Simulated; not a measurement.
# What uniaxial stress, 3 GPa tension along x does to TaC

The parent structure is TaC in the rock salt structure (space group Fm-3m, No. 225; a = 4.462 Å; relaxed with 0.1 eV smearing). Axes: x, y, z lie along the cube axes.

Now apply this change: uniaxial stress, 3 GPa tension along x, with the cell and atoms free to relax against it.

Method: r2SCAN/PAW, without spin-orbit coupling. Γ-centred 22×22×22 mesh, Fermi–Dirac width 0.1 eV.

| quantity | base | changed | shift |
|---|---|---|---|
| volume per atom | 11.11 Å³ | 11.14 Å³ | +0.03 Å³ |
| space group | Fm-3m (No. 225) | I4/mmm (No. 139) | – |
| energy relative to the base (free energy F) | 0 meV/atom | +0.5 meV/atom | +0.5 meV/atom |
| band gap | zero | zero | – |
| strain response (xx, yy, zz) | – | (+0.43, −0.06, −0.06) % | – |
| secant Young's modulus along x | – | 700 GPa | – |
| mean lateral Poisson ratio | – | 0.15 | – |

Final structure:

```xyz
2
Lattice="0.0000 2.2298 2.2298 2.2408 0.0000 2.2298 2.2408 2.2298 0.0000" Properties=species:S:1:pos:R:3 pbc="T T T"
C      0.0000     0.0000     0.0000
Ta     2.2408     2.2298     2.2298
```

Stability under load was not tested beyond the relaxation. All final runs are without spin polarisation. An odd electron count without spin: TaC.
